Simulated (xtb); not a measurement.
xtb 6.7.1, GFN1-xTB: Cu(hfac)(nacnac), charge 0, multiplicity 2, 37 atoms. The geometry is a generated start, not checked to be a minimum at this level.

| Property | Value |
|---|---|
| method | GFN1-xTB |
| --acc | 1 (default) |
| --etemp (K) | 300 (default) |
| detailed input (--input) | none: ANC optimiser, Lindh (1995) Hessian, microcycle=20, maxdispl=1.0, hlow=0.01 (default) |
| basis functions | 126 |
| valence electrons | 137 |

Charge 0 and multiplicity 2 are set for this test and not shown to be the ground state. GFN-xTB has no spin term: --uhf 1 sets the occupations alone.

The structure is relaxed from this start with --opt LEVEL for the levels crude, sloppy, loose, lax, normal, tight, vtight, extreme, once each. Up to the end of the extreme run atoms move by at most 0.64 Å along an axis.

### Question
Which level is enough to come within 5 meV of the tightest end point?

### Answer
loose: 18 cycles against 50, ending 2.3 meV above.

```tsv
level	cycles	energy above the extreme run (meV)	gradient norm (eV/Å)
crude	5	37	0.30
sloppy	7	31	0.14
loose	18	2.3	0.17
lax	20	1.6	0.092
normal	23	1.2	0.018
tight	34	0.14	0.0072
vtight	44	under 0.01	0.0028
extreme	50	—	0.0017
```
